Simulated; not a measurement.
Where the default PAW files enter, the runs use the earlier of the program's two default sets.

Consider the following.

```xyz
4
Lattice="3.2373 0.0000 0.0000 0.0000 5.2221 0.0000 1.6187 0.0000 2.8036" Properties=species:S:1:pos:R:3 pbc="T T T"
Zn     3.2374     2.6079     1.8691
Zn     1.6187     5.2190     0.9345
O      3.2374     0.6281     1.8691
O      1.6187     3.2391     0.9345
```

Space group of this cell: P6_3mc, wurtzite. The cell is taken as given.

Level of theory: r2SCAN (plane waves, PAW).

The current runs along the normal of the first two printed vectors; no spin-orbit coupling. Scaled by the factor s: all lengths (ions clamped). The meshes follow the cell: 12×6×12 and 10×6 across at s = 0.98, 10×6×10 and 10×6 across at s = 1.00, 10×6×10 and 10×6 across at s = 1.02.

| s | mean pressure (GPa) | band gap (eV) |
|---|---|---|
| 0.98 | 9.7 | 1.31 |
| 1.00 | -0.5 | 1.23 |
| 1.02 | -8.2 | ? |

Task: Take the slope of the band gap against ln s from the two given rows, extrapolate to s = 1.02, and say what the run there gives.

Result: Slope = (1.31 − 1.23) / ln 0.98 ≈ -4 eV, since gaps rounded to 0.01 eV fix it to only about one figure. The line gives 1.23 + (-4) × ln 1.02 ≈ 1.15 eV. The run gives 1.14 eV, which agrees with the line within the rounding of the gaps.
